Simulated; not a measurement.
Consider GaP in the zinc blende structure (space group F-43m, No. 216; a = 5.5060 Å). Axes: x, y, z lie along the cube axes.

Calculations: plane-wave PAW DFT at the PBE level (unnamed code 420 eV), spin-orbit coupling left out.

Before the change:

| Item | Value |
|---|---|
| Electron mass | 0.10 mₑ (at Γ) |
| Shortest interatomic distance | 2.384 Å |
| Valence-band top at Γ | 0.00, 0.00, 0.00 eV |

Perturbation: the cell is stretched by 3.00 % along z with no lateral relaxation, atoms relaxed at fixed cell.

Question: How does this affect the electron mass?

Answer: The electron mass goes from 0.10 mₑ (at Γ) to 0.087 mₑ (at Γ).

Question: Predict the new energy relative to the base.

Answer: The energy grows by 7.1 meV/atom.

Question: What happens to the shortest interatomic distance?

Answer: The shortest interatomic distance increases by 0.024 Å to 2.408 Å.

Question: How does this affect the valence-band top at Γ?

Answer: The valence-band top at Γ (three highest levels, from the VBM) changes from 0.00, 0.00, 0.00 eV to 0.00, 0.00, -0.17 eV.

The cells carry an imposed strain or load. Effective masses come from finite differences of ±0.01 Å⁻¹. No phonon test of stability was made.
